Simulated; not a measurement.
A run: HgF2 with a change (uniaxial strain ε_zz = +0.50 %); PBEsol (PAW, spin-orbit coupling left out).

Input:

Input:
```yaml
crystal:
  lattice:
    - [0, 2.7693777955, 2.7832246845]
    - [2.7693777955, 0, 2.7832246845]
    - [2.7693777955, 2.7693777955, 0]
  atoms:
    - { symbol: Hg, position: [0, 0, 0] }
    - { symbol: F, position: [0.25, 0.25, 0.25] }
    - { symbol: F, position: [0.75, 0.75, 0.75] }
basis: { ecutwfc: 420, ecutrho_ratio: 4, xc_grid: 2, fft_grid_basis: typed }
kpoints: { mp_grid: { grid: [10, 10, 10] } }
hamiltonian:
  xc: pbesol
  dispersion: none
  pseudopotentials: { kind: paw }
scf: { occupations: { method: fermi_dirac, width: 0.05 }, convergence: { dr2_threshold: 0.0000000003 } }
relax: { f_tol: 0.005, max_steps: 50 }
output: { forces: true, stress: true }
checkpoint: { write: state.ck, write_every: 1000 }
```

Output (explanatory and most iteration lines left out):

```
Relaxation: its limit of steps is 50 (relax.max_steps)
Pseudopotential: Hg, paw, valence charge 20
Pseudopotential: F, paw, valence charge 7
Crystal: 3 atoms, lattice volume = 42.692 Å³
Basis set: ecut = 420 eV, 869 PW (Γ), exchange–correlation on 54×54×54 points (8 copies of the dense FFT grid, shifted against one another)
Bands: 21, of which v1, the nominal top of the filled ones, is band 17 counted from 1 (16 counted from 0)
Symmetry: 16 space group operations
Space group: I4/mmm (ITA 139), of the structure as read, at distance tolerance 3.5e-5 Å
k-points: 102 of 1000
Functional: x = pbesol(κ = 0.804, μ = 0.12345679012345678), c = pbesol(β = 0.046)
SCF iter   1: F=—  HF=-15267.543092 eV  |F-HF|=—  |Δ(HF+E_count)|=         —  Δρ=1.65e-2  dr2=7.63e-2  ethr=1.77e-3  ⟨swp⟩=5.8  Hψ=8814  notcnv=0
SCF iter   2: F=—  HF=-15267.531030 eV  |F-HF|=—  |Δ(HF+E_count)|=   1.21e-2  Δρ=9.88e-3  dr2=2.75e-2  ethr=2.25e-4  ⟨swp⟩=2.0  Hψ=4692  notcnv=0
SCF 1 converged in 7 iterations: F = -15267.523314 eV  dr2 = 1.13e-11
relax step   1: F+E_penalty+E_count = -15267.52331397 eV  Δ(F+E_penalty+E_count) = +0.000e0 eV  max|allowed force component| = 1.735e-17 eV/Å  Δτ_max = 0.0000 Å  (7 SCF iters, accepted)
SCF converged after 7 iterations
Free energy (F): -15267.523314 eV
Internal energy: -15267.523308 eV  (E = F + TS)
E sigma→0 (E₀):  -15267.523311 eV
Entropy (-TS):   -0.000006 eV (-0.002 meV/atom)
Fermi energy:    7.271336 eV
--- Forces (eV/Å), atoms counted from 1 ---
  atom   1  Hg     0.00000000     0.00000000     0.00000000
  atom   2  F     -0.00000000     0.00000000     0.00000000
  atom   3  F     -0.00000000     0.00000000    -0.00000000
--- Stress (GPa, compression-positive) ---
       -0.363160       0.000000      -0.000000
        0.000000      -0.363160      -0.000000
       -0.000000      -0.000000      -0.746086
  P = ⅓ Tr σ = -0.4908 GPa (-4.908 kbar)
--- Relaxed structure (1 steps of the walk, 1 accepted, 0 SCFs on fresh bases) ---
  atoms:
    - { symbol: Hg, position: [0.0, 0.0, 0.0] }
    - { symbol: F, position: [0.25000000000000006, 0.25000000000000006, 0.24999999999999994] }
    - { symbol: F, position: [0.7500000000000001, 0.7500000000000001, 0.7499999999999999] }
```

With Hg present, leaving out spin-orbit coupling can change the band edges. No phonon test of stability was made. The cell was made from HgF2 in the fluorite structure (space group Fm-3m, No. 225) by this change: uniaxial strain ε_zz = +0.50 %.
